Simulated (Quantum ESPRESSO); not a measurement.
Output of a Quantum ESPRESSO run (abridged):

```
     Message from routine setup:
     using ibrav=0 with symmetry is DISCOURAGED, use correct ibrav instead
     G-vector sticks info
     --------------------
     sticks:   dense  smooth     PW     G-vecs:    dense   smooth      PW
     Sum         649     313    109                10849     3839     749

     bravais-lattice index     =            0
     lattice parameter (alat)  =       4.8383  a.u.
     unit-cell volume          =      80.0868 (a.u.)^3
     number of atoms/cell      =            1
     number of atomic types    =            1
     number of electrons       =        19.00
     number of Kohn-Sham states=           14
     kinetic-energy cutoff     =      50.0000  Ry
     charge density cutoff     =     400.0000  Ry
     scf convergence threshold =      1.0E-10
     mixing beta               =       0.7000
     number of iterations used =            8  plain     mixing
     Exchange-correlation= SLA  PW   PBE  PBE
                           (   1   4   3   4   0   0   0)

     crystal axes: (cart. coord. in units of alat)
               a(1) = (   0.000000   0.707107   0.707107 )
               a(2) = (   0.707107   0.000000   0.707107 )
               a(3) = (   0.707107   0.707107   0.000000 )

     reciprocal axes: (cart. coord. in units 2 pi/alat)
               b(1) = ( -0.707107  0.707107  0.707107 )
               b(2) = (  0.707107 -0.707107  0.707107 )
               b(3) = (  0.707107  0.707107 -0.707107 )

     ./Cu_pbe_v1.2.uspp.F.UPF
     Pseudo is Ultrasoft + core correction, Zval = 19.0
     Using radial grid of  867 points,  6 beta functions with:
     Q(r) pseudized with  8 coefficients,  rinner =    1.150   1.150   1.150
                                                       1.150   1.150

     atomic species   valence    mass     pseudopotential
     Cu               19.00    63.54600     Cu( 1.00)

     48 Sym. Ops., with inversion, found

   Cartesian axes

     site n.     atom                  positions (alat units)
         1        Cu     tau(   1) = (   0.0000000   0.0000000   0.0000000  )

     number of k points=   145  Gaussian smearing, width (Ry)=  0.0073

     Number of k-points >= 100: set verbosity='high' to print them.

     Dense  grid:    10849 G-vectors     FFT dimensions: (  32,  32,  32)

     Smooth grid:     3839 G-vectors     FFT dimensions: (  24,  24,  24)

     Initial potential from superposition of free atoms

     starting charge      18.0000, renormalised to      19.0000

     Self-consistent Calculation

     iteration #  1     ecut=    50.00 Ry     beta= 0.70
     Davidson diagonalization with overlap
     ethr =  1.00E-02,  avg # of iterations =  5.1

     total energy              =    -400.43807891 Ry
     estimated scf accuracy    <       5.19234949 Ry

     iteration #  2     ecut=    50.00 Ry     beta= 0.70
     Davidson diagonalization with overlap
     ethr =  1.00E-02,  avg # of iterations =  3.0

     total energy              =    -402.66922473 Ry
     estimated scf accuracy    <      11.78887782 Ry

     iteration #  3     ecut=    50.00 Ry     beta= 0.70
     Davidson diagonalization with overlap
     ethr =  1.00E-02,  avg # of iterations =  2.0

     total energy              =    -403.79468047 Ry
     estimated scf accuracy    <       0.72550941 Ry

   [... 13 blocks of this kind left out ...]

     iteration # 17     ecut=    50.00 Ry     beta= 0.70
     Davidson diagonalization with overlap
     ethr =  2.61E-12,  avg # of iterations =  1.0

     total energy              =    -403.78395758 Ry
     estimated scf accuracy    <          4.2E-10 Ry

     iteration # 18     ecut=    50.00 Ry     beta= 0.70
     Davidson diagonalization with overlap
     ethr =  2.23E-12,  avg # of iterations =  1.9

     End of self-consistent calculation

     Number of k-points >= 100: set verbosity='high' to print the bands.

     the Fermi energy is    15.9443 ev

!    total energy              =    -403.78395758 Ry
     estimated scf accuracy    <          2.7E-12 Ry
     smearing contrib. (-TS)   =      -0.00011647 Ry
     internal energy E=F+TS    =    -403.78384111 Ry

     The total energy is F=E-TS. E is the sum of the following terms:
     one-electron contribution =    -269.00240573 Ry
     hartree contribution      =     145.92694798 Ry
     xc contribution           =     -38.81361518 Ry
     ewald contribution        =    -241.89476817 Ry

     convergence has been achieved in  18 iterations

     Forces acting on atoms (cartesian axes, Ry/au):

     atom    1 type  1   force =     0.00000000    0.00000000    0.00000000

     Total force =     0.000000     Total SCF correction =     0.000000

          total   stress  (Ry/bohr**3)                   (kbar)     P=        1.14
   0.00000775   0.00000000   0.00000000            1.14        0.00        0.00
   0.00000000   0.00000775   0.00000000            0.00        1.14        0.00
   0.00000000   0.00000000   0.00000775            0.00        0.00        1.14

   JOB DONE.
```

What input produced this log?

Other spellings and defaults could give the same log, and not every line can be read from it. The input that was run (DFT, PBE, plane waves, SSSP 1.1.2 efficiency (PBE) pseudopotentials):

```fortran
&control
 calculation = 'scf'
 outdir = './out'
 pseudo_dir = './'
 tprnfor = .true.
 tstress = .true.
/
&system
 ibrav = 0
 nat = 1
 ntyp = 1
 ecutwfc = 50
 ecutrho = 400
 occupations = 'smearing'
 smearing = 'gauss'
 degauss = 0.0073499
/
&electrons
 conv_thr = 1e-10
/
ATOMIC_SPECIES
Cu    63.5460  Cu_pbe_v1.2.uspp.F.UPF
CELL_PARAMETERS angstrom
   0.0000000000     1.8104150000     1.8104150000
   1.8104150000     0.0000000000     1.8104150000
   1.8104150000     1.8104150000     0.0000000000
ATOMIC_POSITIONS angstrom
Cu    0.0000000000    0.0000000000    0.0000000000
K_POINTS automatic
16 16 16  0 0 0
```

The starting cell has typed, rounded lattice constants, without a prior relaxation at this level. Its lattice was rescaled by up to half a per cent. Spin polarisation is off.
